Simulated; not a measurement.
Start of a relaxation of antipolar orthorhombic HfO2 with one O vacancy, 48 sites, prepared with a machine-learned potential:

```
CELL_PARAMETERS angstrom
     10.21160     0.00000     0.00000
      0.00000    10.09349     0.00000
      0.00000     0.00000     5.26872
ATOMIC_POSITIONS crystal
  Hf 0.38819 0.12372 0.45182
  Hf 0.87510 0.11582 0.46614
  Hf 0.10995 0.87324 0.52034
  Hf 0.62109 0.88013 0.53359
  Hf 0.37650 0.87447 0.97378
  Hf 0.87035 0.88567 0.96890
  Hf 0.12168 0.12384 0.05546
  Hf 0.62894 0.11409 0.02894
  Hf 0.12725 0.38777 0.53657
  Hf 0.63023 0.38540 0.53587
  Hf 0.37525 0.61146 0.46508
  Hf 0.87128 0.61415 0.46267
  Hf 0.12280 0.61608 0.03364
  Hf 0.62482 0.61459 0.03388
  Hf 0.37881 0.38327 0.96144
  Hf 0.87828 0.38285 0.96477
  O  0.50055 0.47645 0.25786
  O  0.00118 0.48235 0.25705
  O  0.00178 0.52446 0.73924
  O  0.50203 0.51869 0.73921
  O  0.25222 0.52366 0.75946
  O  0.75199 0.52207 0.76012
  O  0.24998 0.47670 0.23632
  O  0.75109 0.47738 0.23838
  O  0.74753 0.02148 0.73892
  O  0.24956 0.98415 0.30182
  O  0.75017 0.97716 0.26274
  O  0.99843 0.98001 0.24244
  O  0.50212 0.97693 0.23448
  O  0.48391 0.02053 0.75623
  O  0.01143 0.02205 0.76224
  O  0.30642 0.28238 0.62938
  O  0.81106 0.28745 0.63213
  O  0.19330 0.71171 0.36215
  O  0.68922 0.71106 0.36929
  O  0.44038 0.71026 0.13377
  O  0.94544 0.71874 0.13740
  O  0.06111 0.29009 0.87161
  O  0.55809 0.28185 0.85838
  O  0.05618 0.21641 0.37118
  O  0.56343 0.21325 0.36086
  O  0.44051 0.78321 0.63656
  O  0.93235 0.78831 0.63192
  O  0.19138 0.80363 0.86650
  O  0.68604 0.78990 0.87403
  O  0.30922 0.20918 0.11818
  O  0.81261 0.20942 0.12872
```

These are PBE (plane waves to 420 eV, PAW) values and carry that method's errors. Scalar-relativistic, without spin–orbit coupling. Its k-point mesh 2×2×4, Fermi–Dirac width 0.01 eV.

Held fixed: nothing of the cell; free forces relaxed under 0.03 eV/Å.

Task: What does it relax into, and how much energy is released?

Result: The energy falls by 1.474 eV, and the end has space group P1.

```
CELL_PARAMETERS angstrom
     10.17843    -0.00161    -0.00420
     -0.00159    10.08652     0.00049
     -0.00217     0.00025     5.26883
ATOMIC_POSITIONS crystal
  Hf 0.37594 0.11339 0.46563
  Hf 0.87780 0.11563 0.46298
  Hf 0.12582 0.88434 0.53512
  Hf 0.62317 0.88437 0.53508
  Hf 0.37151 0.88542 0.96068
  Hf 0.87481 0.88469 0.96351
  Hf 0.12695 0.11760 0.03612
  Hf 0.62632 0.11539 0.03756
  Hf 0.12615 0.38504 0.53677
  Hf 0.62770 0.38385 0.53477
  Hf 0.37352 0.61521 0.46274
  Hf 0.87281 0.61691 0.46482
  Hf 0.12352 0.61541 0.03625
  Hf 0.62205 0.61633 0.03434
  Hf 0.37732 0.38309 0.96472
  Hf 0.87631 0.38515 0.96450
  O  0.49880 0.47610 0.26073
  O  0.99871 0.47826 0.26167
  O  0.00097 0.52397 0.73915
  O  0.50105 0.52138 0.73724
  O  0.25145 0.52173 0.76172
  O  0.75093 0.52319 0.76111
  O  0.24883 0.47528 0.23899
  O  0.74853 0.47840 0.23832
  O  0.74966 0.02346 0.73947
  O  0.25077 0.97904 0.26776
  O  0.75173 0.97730 0.26197
  O  0.00134 0.97858 0.23630
  O  0.50151 0.97595 0.23832
  O  0.49354 0.02406 0.76174
  O  0.00667 0.02345 0.75769
  O  0.30897 0.28430 0.62964
  O  0.81383 0.28980 0.62630
  O  0.18786 0.70901 0.37349
  O  0.68622 0.71114 0.37344
  O  0.43538 0.70907 0.12488
  O  0.93780 0.71147 0.12740
  O  0.06151 0.29052 0.87421
  O  0.56325 0.28899 0.87316
  O  0.06318 0.21130 0.37292
  O  0.56363 0.20948 0.37500
  O  0.43787 0.78868 0.62762
  O  0.93563 0.79053 0.62749
  O  0.18658 0.79173 0.87411
  O  0.68702 0.79019 0.87428
  O  0.31404 0.20813 0.12203
  O  0.81225 0.21113 0.12776
```
